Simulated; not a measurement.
For wurtzite BN (high-pressure phase), PBEsol-D3(BJ) (PAW) gives:

- equilibrium lattice constant a = 2.532 Å
- lattice parameter c = 4.189 Å
- cohesive energy = 7.53 eV/atom
- band gap = 4.94 eV

Question: What does HSE06-D3(BJ) (PAW) give for the same quantities?

Answer: 
- lattice constant a: 2.524 Å (shrinks by 0.3 %)
- lattice parameter c: 4.172 Å (drops by 0.4 %)
- cohesive energy: 7.03 eV/atom (drops by 0.50 eV/atom)
- band gap: 6.49 eV (increases by 1.55 eV)

For comparison: lattice constant a 2.55 Å (measured, temperature not stated, no zero-point or thermal correction; as tabulated in Doll et al. (2008), arXiv:0810.5476); lattice parameter c 4.2 Å (measured, temperature not stated, not corrected to a static lattice; as tabulated in Doll et al. (2008), arXiv:0810.5476).

Changes are worked out from the printed values.

Unless a cell is named, each level is at its own relaxed cell (PBEsol-D3(BJ) 5.82, HSE06-D3(BJ) 5.75 Å³/atom).

Density-functional gaps are differences of (generalised) Kohn–Sham levels.

The program's density-functional and Hartree–Fock values are scalar-relativistic unless marked +SOC, with PAW data made under PBE.
